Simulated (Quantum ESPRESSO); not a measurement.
Worked example: self-consistent single point of Ba₄TiN₄ (P-1, 18 atoms in the cell) in Quantum ESPRESSO

Method: LDA (PW92), PseudoDojo standard norm-conserving (LDA) pseudopotentials (plane waves; Quantum ESPRESSO).

Input as run:

```fortran
&control
 calculation = 'scf',
 prefix = 'ba4tin4',
 outdir = './tmp/',
 pseudo_dir = './',
 verbosity = 'high',
 tprnfor = .true.,
 tstress = .true.,
/
&system
 ibrav = 0,
 nat = 18,
 ntyp = 3,
 ecutwfc = 85,
 occupations = 'smearing',
 smearing = 'gauss',
 degauss = 0.000734986,
/
&electrons
 conv_thr = 1.0d-9,
/
ATOMIC_SPECIES
Ba   137.3270  Ba.upf
Ti    47.8670  Ti.upf
N     14.0070  N.upf
CELL_PARAMETERS bohr
  12.880600033     0.000000000     0.000000000
   5.282313642    11.943397920     0.000000000
   3.068654444     4.703537773    17.427029755
ATOMIC_POSITIONS crystal
Ba    0.778750000    0.575650000    0.152820000
Ba    0.221250000    0.424350000    0.847180000
Ba    0.738220000    0.225580000    0.964240000
Ba    0.261780000    0.774420000    0.035760000
Ba    0.715640000    0.503200000    0.562930000
Ba    0.284360000    0.496800000    0.437070000
Ba    0.216810000    0.968300000    0.619620000
Ba    0.783190000    0.031700000    0.380380000
Ti    0.734780000    0.839940000    0.755200000
Ti    0.265220000    0.160060000    0.244800000
N     0.956180000    0.691400000    0.622420000
N     0.043820000    0.308600000    0.377580000
N     0.908630000    0.813580000    0.910820000
N     0.091370000    0.186420000    0.089180000
N     0.548390000    0.670630000    0.817000000
N     0.451610000    0.329370000    0.183000000
N     0.430690000    0.860050000    0.359600000
N     0.569310000    0.139950000    0.640400000
K_POINTS automatic
3 3 2  0 0 0
```

Output, abridged:

```
     Message from routine setup:
     using ibrav=0 with symmetry is DISCOURAGED, use correct ibrav instead
     G-vector sticks info
     --------------------
     sticks:   dense  smooth     PW     G-vecs:    dense   smooth      PW
     Sum        4169    4169   1115               283881   283881   39383

     bravais-lattice index     =            0
     lattice parameter (alat)  =      12.8806  a.u.
     unit-cell volume          =    2680.9417 (a.u.)^3
     number of atoms/cell      =           18
     number of atomic types    =            3
     number of electrons       =       144.00
     number of Kohn-Sham states=           86
     kinetic-energy cutoff     =      85.0000  Ry
     charge density cutoff     =     340.0000  Ry
     scf convergence threshold =      1.0E-09
     mixing beta               =       0.7000
     number of iterations used =            8  plain     mixing
     Exchange-correlation= SLA  PW   NOGX NOGC
                           (   1   4   0   0   0   0   0)

     crystal axes: (cart. coord. in units of alat)
               a(1) = (   1.000000   0.000000   0.000000 )
               a(2) = (   0.410098   0.927239   0.000000 )
               a(3) = (   0.238238   0.365164   1.352967 )

     reciprocal axes: (cart. coord. in units 2 pi/alat)
               b(1) = (  1.000000 -0.442279 -0.056715 )
               b(2) = (  0.000000  1.078470 -0.291078 )
               b(3) = (  0.000000  0.000000  0.739116 )

     ./Ba.upf
     Pseudo is Norm-conserving + core correction, Zval = 10.0
     Using radial grid of 1916 points,  8 beta functions with:

     ./Ti.upf
     Pseudo is Norm-conserving + core correction, Zval = 12.0
     Using radial grid of 1568 points,  6 beta functions with:

     ./N.upf
     Pseudo is Norm-conserving + core correction, Zval =  5.0
     Using radial grid of 1058 points,  4 beta functions with:

     atomic species   valence    mass     pseudopotential
   [... lines left out ...]
        17        N      tau(  17) = (  0.4306900  0.8600500  0.3596000  )
        18        N      tau(  18) = (  0.5693100  0.1399500  0.6404000  )

     number of k points=    10  Gaussian smearing, width (Ry)=  0.0007
                       cart. coord. in units 2pi/alat
        k(    1) = (   0.0000000   0.0000000   0.0000000), wk =   0.1111111
        k(    2) = (   0.0000000   0.0000000  -0.3695581), wk =   0.1111111
        k(    3) = (   0.0000000   0.3594901  -0.0970260), wk =   0.2222222
        k(    4) = (   0.0000000   0.3594901  -0.4665841), wk =   0.2222222
        k(    5) = (   0.3333333  -0.1474263  -0.0189051), wk =   0.2222222
        k(    6) = (   0.3333333  -0.1474263  -0.3884632), wk =   0.2222222
        k(    7) = (   0.3333333   0.2120638  -0.1159311), wk =   0.2222222
        k(    8) = (   0.3333333   0.2120638  -0.4854892), wk =   0.2222222
        k(    9) = (   0.3333333  -0.5069164   0.0781209), wk =   0.2222222
        k(   10) = (   0.3333333  -0.5069164  -0.2914372), wk =   0.2222222

     Dense  grid:   283881 G-vectors     FFT dimensions: (  75,  80, 108)

     Initial potential from superposition of free atoms

     starting charge     143.8840, renormalised to     144.0000
     Self-consistent Calculation

     iteration #  1     ecut=    85.00 Ry     beta= 0.70
     Davidson diagonalization with overlap

---- Real-time Memory Report at c_bands before calling an iterative solver
           911 MiB given to the printing process from OS
           846 MiB allocation reported by mallinfo(arena+hblkhd)
------------------
     ethr =  1.00E-02,  avg # of iterations =  6.1

     total energy              =    -848.17693998 Ry
     estimated scf accuracy    <       9.41275727 Ry

     iteration #  2     ecut=    85.00 Ry     beta= 0.70
     Davidson diagonalization with overlap

---- Real-time Memory Report at c_bands before calling an iterative solver
          1060 MiB given to the printing process from OS
           931 MiB allocation reported by mallinfo(arena+hblkhd)
------------------
     ethr =  6.54E-03,  avg # of iterations =  5.1

     total energy              =    -845.08611256 Ry
     estimated scf accuracy    <      59.47777853 Ry

     iteration #  3     ecut=    85.00 Ry     beta= 0.70
   [... lines left out ...]
------------------
     ethr =  6.54E-03,  avg # of iterations =  4.1

     total energy              =    -853.18480228 Ry
     estimated scf accuracy    <       3.97595771 Ry

   [... 16 blocks of this kind left out ...]

     iteration # 20     ecut=    85.00 Ry     beta= 0.70
     Davidson diagonalization with overlap

---- Real-time Memory Report at c_bands before calling an iterative solver
          1201 MiB given to the printing process from OS
          1000 MiB allocation reported by mallinfo(arena+hblkhd)
------------------
     ethr =  6.52E-12,  avg # of iterations =  2.0

     total energy              =    -853.70435474 Ry
     estimated scf accuracy    <       0.00000001 Ry

     iteration # 21     ecut=    85.00 Ry     beta= 0.70
     Davidson diagonalization with overlap

---- Real-time Memory Report at c_bands before calling an iterative solver
          1201 MiB given to the printing process from OS
          1000 MiB allocation reported by mallinfo(arena+hblkhd)
------------------
     ethr =  6.52E-12,  avg # of iterations =  4.2
     End of self-consistent calculation

          k = 0.0000 0.0000 0.0000 ( 35467 PWs)   bands (ev):

   -45.8997 -45.8997 -22.5664 -22.5662 -22.5295 -22.5295 -22.5050 -22.5045
   -18.1339 -17.9851 -17.9811 -17.8955 -17.8144 -17.8051 -17.7756 -17.6213
    -4.7778  -4.7014  -4.4182  -4.3337  -4.1958  -4.1503  -3.7996  -3.7903
    -3.6772  -3.5707  -3.4015  -3.3976  -3.2210  -3.1720  -2.9990  -2.9354
    -2.8573  -2.7993  -2.7286  -2.6872  -2.6569  -2.6473  -2.4890  -2.3997
    -2.2703  -1.6003  -1.4243  -1.4163  -1.2393  -1.1169  -0.9900  -0.9464
     6.6999   6.7337   6.9534   7.0309   7.2992   7.3082   7.3199   7.4521
     7.4616   7.6418   7.6954   7.7822   7.7835   7.8319   7.9085   7.9520
     8.1525   8.1535   8.3068   8.4242   8.4768   8.6024   8.8600   8.8800
     9.9872  10.2076  10.9369  11.3146  11.5365  11.6678  11.6847  11.7027
    11.8291  12.0178  12.3453  12.3734  12.4160  12.6265

     occupation numbers
     1.0000   1.0000   1.0000   1.0000   1.0000   1.0000   1.0000   1.0000
     1.0000   1.0000   1.0000   1.0000   1.0000   1.0000   1.0000   1.0000
     1.0000   1.0000   1.0000   1.0000   1.0000   1.0000   1.0000   1.0000
     1.0000   1.0000   1.0000   1.0000   1.0000   1.0000   1.0000   1.0000
     1.0000   1.0000   1.0000   1.0000   1.0000   1.0000   1.0000   1.0000
     1.0000   1.0000   1.0000   1.0000   1.0000   1.0000   1.0000   1.0000
     1.0000   1.0000   1.0000   1.0000   1.0000   1.0000   1.0000   1.0000
     1.0000   1.0000   1.0000   1.0000   1.0000   1.0000   1.0000   1.0000
     1.0000   1.0000   1.0000   1.0000   1.0000   1.0000   1.0000   1.0000
     0.0000   0.0000   0.0000   0.0000   0.0000   0.0000   0.0000   0.0000
     0.0000   0.0000   0.0000   0.0000   0.0000   0.0000

          k = 0.0000 0.0000-0.3696 ( 35446 PWs)   bands (ev):

   -45.8997 -45.8997 -22.5664 -22.5662 -22.5295 -22.5295 -22.5048 -22.5047
   -18.1110 -18.0466 -17.9406 -17.8950 -17.8215 -17.8181 -17.7573 -17.6217
    -4.6922  -4.6418  -4.5269  -4.4236  -4.1196  -4.1182  -3.9030  -3.8880
    -3.6485  -3.4653  -3.3863  -3.3531  -3.2879  -3.1327  -3.0760  -3.0603
   [... lines left out ...]
     the Fermi energy is     9.1472 ev
!    total energy              =    -853.70435474 Ry
   [... lines left out ...]
     atom    6 type  1   force =    -0.00136613   -0.00364135    0.00190476
     atom    7 type  1   force =     0.00290842   -0.00493501   -0.00725979
     atom    8 type  1   force =    -0.00290842    0.00493501    0.00725979
     atom    9 type  2   force =     0.00106604   -0.00425292   -0.00305574
     atom   10 type  2   force =    -0.00106604    0.00425292    0.00305574
     atom   11 type  3   force =    -0.00643023    0.00596461    0.00432878
     atom   12 type  3   force =     0.00643023   -0.00596461   -0.00432878
     atom   13 type  3   force =    -0.00590896   -0.00391745   -0.00284258
     atom   14 type  3   force =     0.00590896    0.00391745    0.00284258
     atom   15 type  3   force =     0.00639547    0.00465319   -0.00228956
     atom   16 type  3   force =    -0.00639547   -0.00465319    0.00228956
     atom   17 type  3   force =    -0.00377322    0.00934696   -0.00033273
     atom   18 type  3   force =     0.00377322   -0.00934696    0.00033273

     Total force =     0.035374     Total SCF correction =     0.000027

          total   stress  (Ry/bohr**3)                   (kbar)     P=      -66.51
  -0.00044805   0.00001152  -0.00001412          -65.91        1.69       -2.08
   0.00001152  -0.00045375   0.00000956            1.69      -66.75        1.41
  -0.00001412   0.00000956  -0.00045461           -2.08        1.41      -66.88

   JOB DONE.
```

The run converged in 21 iterations.

The starting cell comes from a database of computed structures (which also holds hypothetical and non-ambient phases and stackings), without a prior relaxation at this level. With a pressure of about -7 GPa the cell is away from its equilibrium volume at this level.

Cost on one core of a shared machine: roughly 30 min.
